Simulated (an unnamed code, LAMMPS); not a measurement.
## Amorphous carbon, 512 atoms, cooled at 50 K/ps under 3 GPa

Cell 16.93 × 16.93 × 16.93 Å, C512, 512 atoms. Prepared with LCBOP (C.lcbop) run with LAMMPS: heated to 4700 K at 1.8 g/cm3, cooled to 500 K at 50 K/ps under 3 GPa, released and minimised. 

That structure was relaxed on with PBE, support functions at accuracy medium on the grid of 420 eV in the unnamed code. Basis: localised support functions (accuracy medium) on a full density matrix. k-points: zone centre alone; occupations: Fermi-Dirac, 0.050 eV; spin polarisation not allowed. Scalar-relativistic, no spin-orbit coupling.

The relaxation was stopped after a set number of steps, with force components up to 2.079 eV/Å left.

Problem. What has DFT changed in the classical structure, at fixed cell, by the point where this unfinished relaxation stops?

Solution. The energy falls by 117.5 meV an atom over 16 steps; atoms move by 0.263 Å root mean square, 1.21 Å at most.
```tsv
quantity	classical minimum	after DFT steps
2-fold atoms (%)	5.9	5.1
3-fold atoms (%)	94.1	91.0
4-fold atoms (%)	0.0	3.9
spread of bond angles (°)	8.4	12.0
energy over diamond, each by its own level (eV/atom)	0.300	0.707
```
